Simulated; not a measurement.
Starting structure for CH4 on monolayer 1H WS2, one in a 3x3 cell, started at the site 'hollow S-S-S'.

Host crystal: monolayer 1H WS2, with a band gap (PBE, scalar-relativistic without spin-orbit coupling).

```xyz
32
Lattice="9.5622 0.0000 0.0000 -4.7811 8.2811 0.0000 0.0000 0.0000 22.5000" Properties=species:S:1:pos:R:3 pbc="T T T"
W      0.0000     1.8402    11.2500
W     -1.5937     4.6006    11.2500
W     -3.1874     7.3610    11.2500
W      3.1874     1.8402    11.2500
W      1.5937     4.6006    11.2500
W      0.0000     7.3610    11.2500
W      6.3748     1.8402    11.2500
W      4.7811     4.6006    11.2500
W      3.1874     7.3610    11.2500
S      1.5937     0.9201    12.8212
S      0.0000     3.6805    12.8212
S     -1.5937     6.4409    12.8212
S      4.7811     0.9201    12.8212
S      3.1874     3.6805    12.8212
S      1.5937     6.4409    12.8212
S      7.9685     0.9201    12.8212
S      6.3748     3.6805    12.8212
S      4.7811     6.4409    12.8212
S      1.5937     0.9201     9.6788
S      0.0000     3.6805     9.6788
S     -1.5937     6.4409     9.6788
S      4.7811     0.9201     9.6788
S      3.1874     3.6805     9.6788
S      1.5937     6.4409     9.6788
S      7.9685     0.9201     9.6788
S      6.3748     3.6805     9.6788
S      4.7811     6.4409     9.6788
C      0.0000     0.0000    14.9212
H      1.0300     0.0000    14.5612
H     -0.5150     0.8920    14.5612
H     -0.5150    -0.8920    14.5612
H      0.0000     0.0000    16.0112
```

The numbers are results of PBE with D3(BJ) dispersion (plane waves to 420 eV, PAW), not measurements.

Slab: 32 atoms; k 2x2x1, smearing 0.01 eV, dipole-corrected; 1 atoms held, the rest relaxed; no symmetry held; no spin, no spin-orbit, no U. Held atoms (counted from 1): 5.

Which atoms move most when this structure relaxes, how far, and what energy is gained?

the energy falls by 1.31 eV. At the end no host atom lies within bonding distance. In D3-corrected PBE it is, or lies within 0.03 eV of, the lowest of the starts that converged. Moves over a fifth of the largest (Å, atoms counted from 1):

```csv
atom,Δx,Δy,Δz
H29,-0.07,-0.38,1.18
H30,0.37,0.13,1.18
H31,-0.30,0.26,1.17
H32,0.00,0.00,1.19
C28,0.00,0.00,1.18
```

Path of the relaxation:

```csv
step,E − E_final (eV),largest force component (eV/Å)
1,1.306,1.650
2,0.625,0.422
4,0.146,0.200
5,0.059,0.066
6,0.016,0.045
7,0.001,0.031
10,0.000,0.034
11,0.000,0.016
```
